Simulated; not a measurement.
## A computed series for AgI: thickness series

The parent structure is AgI in the wurtzite structure (space group P6_3mc, No. 186; a = 4.685 Å, c = 7.662 Å). Axes: x lies along a and z along c of the hexagonal cell.

Free-standing slabs (4 atom(s) a layer) normal to the y axis with 15 Å of vacuum; in-plane cell held at bulk.

Computed with PBE (PAW; 420 eV plane waves; scalar-relativistic without spin-orbit coupling).

Candidates:
(a) 2 layers
(b) 4 layers
(c) 1 layer
(d) 3 layers

For the base:

- Band gap: 1.37 eV

### Question
Order them by band gap, highest first.

### Answer
(c) 1 layer (2.02 eV), (a) 2 layers (1.78 eV), (d) 3 layers (1.66 eV), (b) 4 layers (1.58 eV)

With I present, leaving out spin-orbit coupling can change the band edges. No phonon test of stability was made.
